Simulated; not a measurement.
BP (R3m), PBEsol with spin-orbit coupling, rigid bands run with an electronic-structure code: Condition of this run: uniaxial stress along [111] of 1 GPa (compression positive) (the target of the relaxation). band gap 1.09 eV, N_c = 4.05e19 cm⁻³ and N_v = 1.79e19 cm⁻³ at 300 K, conductivity masses of 0.329 mₑ (electrons) and 0.417 mₑ (holes). Take k_BT = 0.02585 eV.

Q: A film of it is 2 nm thick. Estimate the confinement energies in an infinite well.

A: ħ²π²/(2m t²) = 0.376 eV·nm²/(m/mₑ × t²) gives 286 meV for electrons and 225 meV for holes, so the gap would widen to about 1.60 eV. Finite barriers and nonparabolic bands lower this, and with several valleys or bands the heaviest mass along the normal sets the lowest level, not this average.

Q: Find the intrinsic carrier density and the intrinsic Fermi level.

A: n_i = √(N_c N_v) exp(−E_g/2k_BT) = 2.69e19 × exp(−21.08) = 1.9e10 cm⁻³. The level lies (k_BT/2) ln(N_v/N_c) = -11 meV from mid-gap (positive towards the conduction band). Each 0.1 eV added to the gap lowers n_i by a factor of 6.9.

Q: What thermal injection velocity √(2k_BT/πm) limits a ballistic channel?

A: 9.38e6 cm/s for electrons and 8.33e6 cm/s for holes, a ratio of √(m_h/m_e) = 1.13, for dilute carriers.

Rigid, parabolic bands with the computed gap; masses take one relaxation time for all states.
